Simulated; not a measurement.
The parent structure is InSb in the zinc blende structure (space group F-43m, No. 216; a = 6.635 Å). Axes: x, y, z lie along the cube axes.

Computed with an electronic-structure code, PBE, PAW, cutoff 420 eV, no spin-orbit coupling.

For the base:

- Pressure = 0.0 GPa
- Shortest interatomic distance = 2.873 Å

Now apply this change: the symmetric strain tensor [0.0180 0.0001 0.0138; 0.0001 0.0080 0.0046; 0.0138 0.0046 0.0112]; the atoms relax in the strained cell.

**Question.** Predict the new valley order.

**Answer.** The valley order (the lowest conduction-band minima on the path, energy above the VBM, named in the base's zone) is Γ 0.03 eV; L along [11-1] 0.20 eV; L along [1-1-1] 0.26 eV; L along [1-11] 0.39 eV.

**Question.** What happens to the energy relative to the base?

**Answer.** The energy grows by 7.9 meV/atom.

**Question.** Estimate the effect on the pressure.

**Answer.** The pressure (mean of the normal stresses, compression positive) goes from zero to -1.2 GPa.

**Question.** Predict the new shortest interatomic distance.

**Answer.** The shortest interatomic distance rises by 0.021 Å, from 2.873 Å to 2.894 Å.

Spin-orbit coupling, missing from the scalar runs, can matter with Sb. No phonon test of stability was made. All final runs are without spin polarisation. Gaps under 0.05 eV, about the width of the smearing, are given as zero.
